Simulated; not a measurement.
Start of a relaxation of MgI2 on MgI2 (MgI2 octahedral (1T); facing I atop I, which symmetry holds and which is mostly a maximum against sliding):

```xyz
6
Lattice="4.1333 0.0000 0.0000 -2.0667 3.5795 0.0000 0.0000 0.0000 27.9000" Properties=species:S:1:pos:R:3 pbc="T T T"
I      2.0666     1.1932     9.0000
Mg     0.0000     0.0000    10.7000
I      0.0000     2.3864    12.4000
I      0.0000     2.3864    15.5000
Mg     2.0666     1.1932    17.2000
I      0.0000     0.0000    18.9000
```

The numbers are results of PBE+D3(BJ) (plane waves to 420 eV, PAW), not measurements. Spin–orbit coupling is left out. Its k-point mesh 9×9×1, Fermi–Dirac width 0.01 eV. A dipole correction is on.

Held fixed: the whole cell; free forces relaxed under 0.012 eV/Å.

What does it relax into, and how much energy is released?

The energy falls by 0.600 eV, and the end has space group P-3m1, which the start had and the run cannot lower; the largest move of an atom within the cell is 0.525 Å (I4).

```xyz
6
Lattice="4.1333 0.0000 0.0000 -2.0667 3.5795 0.0000 0.0000 0.0000 27.9000" Properties=species:S:1:pos:R:3 pbc="T T T"
I      2.0667     1.1932     8.5154
Mg     0.0000     0.0000    10.1951
I      0.0000     2.3864    11.8748
I      0.0000     2.3864    16.0252
Mg     2.0667     1.1932    17.7049
I      0.0000     0.0000    19.3846
```
